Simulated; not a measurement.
Base system: MgS in the rock salt structure (space group Fm-3m, No. 225).

```
MgS
1.0
    0.00000     2.61485     2.61485
    2.61485     0.00000     2.61485
    2.61485     2.61485     0.00000
S Mg
1 1
Direct
  0.00000   0.00000   0.00000
  0.50000   0.50000   0.50000
```

Cartesian axes are those of the cell as printed.

All numbers come from Kohn–Sham DFT with the PBE functional, run with PAW and 420 eV plane waves, scalar-relativistic without spin-orbit coupling.

For the base:

| Quantity | Value |
|---|---|
| Valence-band top at Γ | 0.00, 0.00, 0.00 eV |
| Band gap | 2.76 eV |
| Pressure | 0.00 GPa |

Modification: tensor shear ε_xy = −1.11 % (engineering shear γ = -0.0222); the atoms relax in the strained cell.

Question: Estimate the effect on the energy relative to the base, valence-band top at Γ, band gap and pressure.

Answer: The energy rises by 1.5 meV/atom; the valence-band top at Γ (three highest levels, from the VBM) changes from 0.00, 0.00, 0.00 eV to 0.00, -0.10, -0.20 eV; the band gap decreases by 0.12 eV (2.76 eV → 2.64 eV); the pressure (mean of the normal stresses, compression positive) is nearly the same (0.00 GPa against 0.01 GPa).

Gaps are read on the SCF mesh and a high-symmetry path. No phonon test of stability was made.
